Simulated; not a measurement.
This input is the reference run, C in the diamond structure (space group Fd-3m, No. 227), computed with PBEsol (plane waves to 420 eV, PAW, no spin-orbit coupling):

Input:
```yaml
crystal:
  lattice:
    - [0, 1.7768971667, 1.7768971667]
    - [1.7768971667, 0, 1.7768971667]
    - [1.7768971667, 1.7768971667, 0]
  atoms:
    - { symbol: C, position: [0, 0, 0] }
    - { symbol: C, position: [0.25, 0.25, 0.25] }
basis: { ecutwfc: 420, ecutrho_ratio: 4, xc_grid: 2, fft_grid_basis: typed }
kpoints: { mp_grid: { grid: [16, 16, 16] } }
hamiltonian:
  xc: pbesol
  dispersion: none
  pseudopotentials: { kind: paw }
scf: { occupations: { method: fermi_dirac, width: 0.05 }, convergence: { dr2_threshold: 0.0000000002 } }
output: { forces: true, stress: true }
checkpoint: { write: state.ck, write_every: 1000 }
```

Write the input for this change: uniaxial strain ε_zz = −3.00 %, all other strain components held at zero; the atoms relax in the strained cell.


Input:
```yaml
crystal:
  lattice:
    - [0, 1.7768971667, 1.7235902517]
    - [1.7768971667, 0, 1.7235902517]
    - [1.7768971667, 1.7768971667, 0]
  atoms:
    - { symbol: C, position: [0, 0, 0] }
    - { symbol: C, position: [0.25, 0.25, 0.25] }
basis: { ecutwfc: 420, ecutrho_ratio: 4, xc_grid: 2, fft_grid_basis: typed }
kpoints: { mp_grid: { grid: [16, 16, 16] } }
hamiltonian:
  xc: pbesol
  dispersion: none
  pseudopotentials: { kind: paw }
scf: { occupations: { method: fermi_dirac, width: 0.05 }, convergence: { dr2_threshold: 0.0000000002 } }
relax: { f_tol: 0.005, max_steps: 50 }
output: { forces: true, stress: true }
checkpoint: { write: state.ck, write_every: 1000 }
```
This is the input that was run.

No phonon test of stability was made.
